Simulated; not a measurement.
# How the smallest direct gap on the k points sampled of Cs3Sb (Fm-3m, No. 225; structure not from a measured cell) moves with the method

No measured value is used here.

```csv
level (code),value (eV)
LDA,1.04
PBEsol,1.12
r²SCAN+SOC,1.41
HSE06+SOC,___
G0W0@PBEsol,1.75 ± 0.02
```

Fill in the missing entries.


- HSE06+SOC, value (eV): 1.64

Computed values are for a static lattice. Spin–orbit coupling is included only where a level's name says +SOC; with heavier elements it mostly lowers gaps and can invert bands.  A ± on a computed value is a rough bar: the spread of its extrapolation, a floor set from checks against published values, or a statistical error. Values are at the PBEsol cell; G0W0@PBEsol at a larger fixed cell (half the cubic edge is 4.62 Å against 4.52 Å), not relaxed at this level and not confirmed as the measured one. The larger cell alone lowers PBEsol's indirect gap from 0.85 to 0.61 eV, so the G0W0 row doesn't show the effect of the method alone. Its smallest direct gap is at Γ, those of LDA and PBEsol at X. Cutoffs and k meshes differ between the levels. The program's density-functional and Hartree–Fock values are scalar-relativistic unless marked +SOC, with PAW data made under PBE.
